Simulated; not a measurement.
P interstitial (zinc-blende AlP host)

These are PBE, PAW (plane waves to 420 eV) values and carry that method's errors. A 2×2×2 supercell of 64 sites was used; the energies come from a 2×2×2 shifted sampling of its zone. Site at the start: void with 4P nearest. Charged cells carry a point-charge image correction with potential alignment at far atoms. Dielectric constants: PBE linear response of the host. Host gap at this level: 1.63 eV. A cell of this size leaves errors of a few tenths of an eV. Levels are measured in PBE's own, too narrow, gap. Spin–orbit coupling is left out. Each state is the lowest found from its start.

Formation energies E_f are given with the Fermi level at the valence-band maximum. Chemical conditions: Al-rich (Δμ(P) = -1.26 eV; only phases computed here count, gases as isolated molecules at 0 K); P-rich (Δμ(P) = 0.00 eV; only phases computed here count, gases as isolated molecules at 0 K). Reference phases: P: black phosphorus.

The name describes the start; the neighbours show where the added atom ended.

```
charge         moment (μB)  largest move off a lattice site (Å)                neighbours of the added atom at the end (Å)  image correction with alignment (eV)  E_f, Al-rich (eV)  E_f, P-rich (eV)
------  ------------------  -----------------------------------  ---------------------------------------------------------  ------------------------------------  -----------------  ----------------
+2†                    1.0                                 0.17  P 2.32, P 2.32, P 2.32, Al 2.65, Al 2.66, Al 2.66, P 2.96                                  0.94                  –                 –
+1      not spin-polarised                                 0.16  P 2.35, P 2.35, P 2.36, Al 2.50, Al 2.51, Al 2.51, P 3.29                                  0.31               3.95              2.68
0                      3.0                                 0.18                             P 2.56, P 2.56, P 2.56, P 2.56                                  0.00               6.18              4.91
−1      not spin-polarised                                 1.15  P 2.20, Al 2.25, Al 2.43, Al 2.43, P 2.97, P 3.28, P 3.28                                  0.01               5.56              4.30
−2*                    1.0                                 1.14  P 2.20, Al 2.26, Al 2.43, Al 2.44, P 2.98, P 3.30, P 3.30                                     –                  –                 –
```

* At this level the carrier isn't localised at the defect: at charge −2 electrons occupy the conduction band. Such a state is shallow or no state of the defect, and this cell gives it no level.

† Not settled in this cell, so no level is given: charge +2: level within 0.1 eV of a band edge or past it.

Starting moments that weren't kept: charge 0 began with 1 μB and ended with 3.0.

Not the lowest form: the same atoms on another site or from another start ended lower, by 0.29 eV at charge +1; by 1.55 eV at charge 0. The formation energies at these two charges are thus those of metastable forms. At charge −1 the atoms moved to a different structure.

No transition levels are given for this start: the neutral cell stayed in a high-spin state with four equal P neighbours, far above the lowest neutral form. Levels taken through it would fall outside the gap, ε(+1/0) above the conduction-band minimum and ε(0/−1) below the valence-band maximum.

Flagged in the runs: a doubtful potential alignment, a strain field that reaches the edge of the cell.
